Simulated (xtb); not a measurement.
xtb 6.7.1, GFN2-xTB: Ga(NMe2)3 (C[N](C)[Ga]([N](C)C)[N](C)C), 28 atoms. The geometry is a generated start, not checked to be a minimum at this level.

| Quantity | Value |
|---|---|
| method | GFN2-xTB |
| --acc | 1 (default) |
| --etemp (K) | 300 (default) |
| detailed input (--input) | none: ANC optimiser, Lindh (1995) Hessian, microcycle=20, maxdispl=1.0, hlow=0.01 (default) |
| basis functions | 64 |
| valence electrons | 60 |

```xyz
28

Ga    -0.0395     0.0633    -0.0263
N     -0.6140    -1.7379    -0.3388
C     -1.6596    -2.2927     0.4979
C      0.3711    -2.7399    -0.7047
H     -2.1766    -3.0908    -0.0471
H     -1.2815    -2.7198     1.4406
H     -2.3840    -1.5077     0.7335
H      0.8064    -3.2502     0.1672
H     -0.1004    -3.4998    -1.3414
H      1.1742    -2.2560    -1.2663
N      0.5866     0.8685    -1.5674
C      1.1691     2.1932    -1.5799
C      0.3604     0.3253    -2.8895
H      2.1609     2.1770    -2.0496
H      0.5416     2.9053    -2.1317
H      1.2748     2.5396    -0.5513
H     -0.2690     0.9900    -3.4945
H      1.3095     0.1808    -3.4201
H     -0.1385    -0.6383    -2.7972
N      0.1024     1.1979     1.5329
C      0.8665     0.6561     2.6424
C     -1.0943     1.8728     2.0060
H      1.1351     1.4697     3.3259
H      0.3217    -0.1042     3.2239
H      1.7841     0.2042     2.2536
H     -1.7630     1.2180     2.5830
H     -0.8027     2.7082     2.6538
H     -1.6413     2.2678     1.1451
```

The structure is relaxed from this start with --opt LEVEL for the levels crude, sloppy, loose, lax, normal, tight, vtight, extreme, once each. Up to the end of the extreme run atoms move by at most 1.5 Å along an axis.

### Question
Which level is enough to come within 1 meV of the tightest end point?

### Answer
normal: 55 cycles against 68, ending 0.45 meV above.

| level | cycles | energy above the extreme run (meV) | gradient norm (eV/Å) |
|---|---|---|---|
| crude | 1 | 110 | 0.15 |
| sloppy | 1 | 110 | 0.15 |
| loose | 1 | 110 | 0.15 |
| lax | 35 | 25 | 0.11 |
| normal | 55 | 0.45 | 0.024 |
| tight | 62 | 0.032 | 0.0081 |
| vtight | 68 | under 0.01 | 0.0015 |
| extreme | 68 | — | 0.0015 |
